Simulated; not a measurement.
## Response to strain in ZnSe

The reference is ZnSe in the zinc blende structure (space group F-43m, No. 216; a = 5.7330 Å). Axes: x, y, z lie along the cube axes.

Strains are applied to the cell and any free atomic positions relax; under biaxial strain the out-of-plane vector relaxes too.

Level of theory: PBE (PAW; 420 eV plane waves; without spin-orbit coupling), earlier PAW set.

Candidates:
(a) uniaxial strain ε_yy = +3.50 %
(b) uniaxial strain ε_zz = +0.89 %
(c) biaxial strain −1.98 %, plane normal [110], relaxed out of plane
(d) uniaxial strain ε_zz = −4.02 %
(e) biaxial strain +3.17 %, plane normal [110], relaxed out of plane

For the base:

* **Band gap**: 1.15 eV

**Question.** Order them by band gap, lowest first.

**Answer.** (e) biaxial strain +3.17 %, plane normal [110], relaxed out of plane (0.80 eV), (a) uniaxial strain ε_yy = +3.50 % (0.97 eV), (b) uniaxial strain ε_zz = +0.89 % (1.10 eV), (c) biaxial strain −1.98 %, plane normal [110], relaxed out of plane (1.16 eV), (d) uniaxial strain ε_zz = −4.02 % (1.21 eV)

A biaxial case was relaxed in a doubled cell and then solved in the primitive one. Stability against distortions was not tested.
